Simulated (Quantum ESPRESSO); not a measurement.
## A self-consistent single point of MoW (Cmm2, 2 atoms in the cell) with Quantum ESPRESSO

Method: PBEsol, GBRV 1.5 ultrasoft (PBESOL) pseudopotentials (plane waves; Quantum ESPRESSO).

The input file:

```fortran
&control
 calculation = 'scf'
 prefix = 'MoW'
 outdir = './tmp/'
 pseudo_dir = './'
 tprnfor = .true.
 tstress = .true.
/
&system
 ibrav = 9
 A = 3.14277800
 B = 4.44625600
 C = 4.46415700
 nat = 2
 ntyp = 2
 ecutwfc = 40
 ecutrho = 320
 occupations = 'smearing'
 smearing = 'fermi-dirac'
 degauss = 0.0073499
/
&electrons
 conv_thr = 1.0d-10
/
ATOMIC_SPECIES
Mo    95.9500  mo_pbesol_v1.uspp.F.UPF
W    183.8400  w_pbesol_v1.2.uspp.F.UPF
ATOMIC_POSITIONS crystal
Mo    0.00000000    0.00000000   -0.01120000
W    -0.50000000    0.50000000   -0.50000000
K_POINTS automatic
8 8 5  0 0 0
```

Log, with long lists cut:

```
     G-vector sticks info
     --------------------
     sticks:   dense  smooth     PW     G-vecs:    dense   smooth      PW
     Sum         631     315     99                20291     7155    1361

     bravais-lattice index     =            9
     lattice parameter (alat)  =       5.9390  a.u.
     unit-cell volume          =     210.4816 (a.u.)^3
     number of atoms/cell      =            2
     number of atomic types    =            2
     number of electrons       =        28.00
     number of Kohn-Sham states=           18
     kinetic-energy cutoff     =      40.0000  Ry
     charge density cutoff     =     320.0000  Ry
     scf convergence threshold =      1.0E-10
     mixing beta               =       0.7000
     number of iterations used =            8  plain     mixing
     Exchange-correlation= SLA  PW   PSX  PSC
                           (   1   4  10   8   0   0   0)

     crystal axes: (cart. coord. in units of alat)
               a(1) = (   0.500000   0.707377   0.000000 )
               a(2) = (  -0.500000   0.707377   0.000000 )
               a(3) = (   0.000000   0.000000   1.420449 )

     reciprocal axes: (cart. coord. in units 2 pi/alat)
               b(1) = (  1.000000  0.706837 -0.000000 )
               b(2) = ( -1.000000  0.706837  0.000000 )
               b(3) = (  0.000000 -0.000000  0.704003 )

     ./mo_pbesol_v1.uspp.F.UPF
     Pseudo is Ultrasoft + core correction, Zval = 14.0
     Using radial grid of  889 points,  6 beta functions with:
     Q(r) pseudized with  6 coefficients,  rinner =    1.000   1.000   1.000
                                                       1.000   1.000

     ./w_pbesol_v1.2.uspp.F.UPF
     Pseudo is Ultrasoft + core correction, Zval = 14.0
     Using radial grid of  923 points,  8 beta functions with:
     Q(r) pseudized with  6 coefficients,  rinner =    1.350   1.350   1.350
                                                       1.350   1.350   1.350
                                                       1.350

     atomic species   valence    mass     pseudopotential
     Mo               14.00    95.95000     Mo( 1.00)
     W                14.00   183.84000     W ( 1.00)

      4 Sym. Ops. (no inversion) found

   Cartesian axes

     site n.     atom                  positions (alat units)
         1        Mo     tau(   1) = (   0.0000000   0.0000000  -0.0159090  )
         2        W      tau(   2) = (  -0.5000000   0.0000000  -0.7102247  )

     number of k points=    63  Fermi-Dirac smearing, width (Ry)=  0.0073
                       cart. coord. in units 2pi/alat
        k(    1) = (   0.0000000   0.0000000   0.0000000), wk =   0.0062500
        k(    2) = (   0.0000000   0.0000000   0.1408005), wk =   0.0125000
        k(    3) = (   0.0000000   0.0000000   0.2816010), wk =   0.0125000
   [... 60 lines left out ...]

     Dense  grid:    20291 G-vectors     FFT dimensions: (  30,  30,  50)

     Smooth grid:     7155 G-vectors     FFT dimensions: (  24,  24,  36)

     Initial potential from superposition of free atoms

     starting charge      27.8987, renormalised to      28.0000

     negative rho (up, down):  5.937E-02 0.000E+00

     Self-consistent Calculation

     iteration #  1     ecut=    40.00 Ry     beta= 0.70
     Davidson diagonalization with overlap
     ethr =  1.00E-02,  avg # of iterations =  2.0

     Threshold (ethr) on eigenvalues was too large:
     Diagonalizing with lowered threshold

     Davidson diagonalization with overlap
     ethr =  4.09E-04,  avg # of iterations =  1.7

     negative rho (up, down):  6.062E-02 0.000E+00

     total energy              =    -298.34034305 Ry
     estimated scf accuracy    <       0.12213781 Ry

     iteration #  2     ecut=    40.00 Ry     beta= 0.70
     Davidson diagonalization with overlap
     ethr =  4.36E-04,  avg # of iterations =  3.8

     negative rho (up, down):  6.148E-02 0.000E+00

     total energy              =    -298.27396454 Ry
     estimated scf accuracy    <       0.48666682 Ry

     iteration #  3     ecut=    40.00 Ry     beta= 0.70
     Davidson diagonalization with overlap
     ethr =  4.36E-04,  avg # of iterations =  3.8

     negative rho (up, down):  6.215E-02 0.000E+00

     total energy              =    -298.36107875 Ry
     estimated scf accuracy    <       0.18972932 Ry

   [... 7 blocks of this kind left out ...]

     iteration # 11     ecut=    40.00 Ry     beta= 0.70
     Davidson diagonalization with overlap
     ethr =  3.47E-12,  avg # of iterations =  4.7

     negative rho (up, down):  6.252E-02 0.000E+00

     total energy              =    -298.38095605 Ry
     estimated scf accuracy    <          1.8E-10 Ry

     iteration # 12     ecut=    40.00 Ry     beta= 0.70
     Davidson diagonalization with overlap
     ethr =  6.39E-13,  avg # of iterations =  1.7

     negative rho (up, down):  6.252E-02 0.000E+00

     End of self-consistent calculation

          k = 0.0000 0.0000 0.0000 (   877 PWs)   bands (ev):

   -51.9708 -38.9867 -16.3934 -15.7980 -15.5430 -12.9800 -12.5943 -12.3912
    13.4146  16.3891  18.5870  20.7553  20.7806  20.8084  23.2496  23.7631
    23.8949  24.3721

          k = 0.0000 0.0000 0.1408 (   893 PWs)   bands (ev):

   -51.9707 -38.9875 -16.3522 -15.7947 -15.5434 -13.0409 -12.6013 -12.3912
    13.8342  16.5237  18.7550  20.5220  20.6662  21.2426  22.0889  23.5661
    23.8817  24.2563

   [... 61 blocks of this kind left out ...]

     the Fermi energy is    22.0254 ev

!    total energy              =    -298.38095605 Ry
     estimated scf accuracy    <          2.2E-11 Ry
     smearing contrib. (-TS)   =      -0.00237048 Ry
     internal energy E=F+TS    =    -298.37858558 Ry

     The total energy is F=E-TS. E is the sum of the following terms:
     one-electron contribution =     -31.46479532 Ry
     hartree contribution      =      33.09139453 Ry
     xc contribution           =     -60.27271237 Ry
     ewald contribution        =    -239.73247241 Ry

     convergence has been achieved in  12 iterations

     negative rho (up, down):  6.252E-02 0.000E+00

     Forces acting on atoms (cartesian axes, Ry/au):

     atom    1 type  1   force =     0.00000000    0.00000000    0.02662128
     atom    2 type  2   force =     0.00000000    0.00000000   -0.02662128

     Total force =     0.037648     Total SCF correction =     0.000014

     negative rho (up, down):  6.252E-02 0.000E+00
          total   stress  (Ry/bohr**3)                   (kbar)     P=      -29.31
  -0.00017839  -0.00000000   0.00000000          -26.24       -0.00        0.00
  -0.00000000  -0.00008963   0.00000000           -0.00      -13.18        0.00
   0.00000000   0.00000000  -0.00032976            0.00        0.00      -48.51

   JOB DONE.
```

The run converged in 12 iterations.

The starting cell comes from a database of computed structures (which also holds hypothetical and non-ambient phases and stackings), without a prior relaxation at this level. Its lattice was rescaled by up to half a per cent. One atom was moved a little off its site on purpose. Spin polarisation is off.
